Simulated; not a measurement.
Consider YN in the rock salt structure (space group Fm-3m, No. 225; a = 4.896 Å). Axes: x, y, z lie along the cube axes.

Calculations: r2SCAN, without spin-orbit coupling.

Before the change:

| Item | Value |
|---|---|
| Electron mass | 1.3 mₑ along k, 0.15 mₑ across (at X) |
| Valence-band top at Γ | 0.00, 0.00, 0.00 eV |
| Smallest direct gap | 0.98 eV |

It is then changed as follows: a pure shear with ε_xy = ε_yx = 0.0029; the atoms relax in the strained cell.

### Question
Predict the new electron mass.

### Answer
The electron mass is still 1.3 mₑ along k, 0.15 mₑ across (at X).

### Question
What happens to the stress?

### Answer
The stress (xx, yy, zz, yz, xz, xy; compression positive) comes out as (0.00, 0.00, 0.00, 0.00, 0.00, -0.76) GPa.

### Question
What happens to the valence-band top at Γ?

### Answer
The valence-band top at Γ (three highest levels, from the VBM) becomes 0.00, -0.01, -0.03 eV (base: 0.00, 0.00, 0.00 eV).

### Question
What does the calculation give for the smallest direct gap after the change?

### Answer
The smallest direct gap decreases by 0.017 eV to 0.97 eV.

Effective masses come from finite differences of ±0.01 Å⁻¹. Along k means along the line from Γ to the band edge. Stability against distortions was not tested.
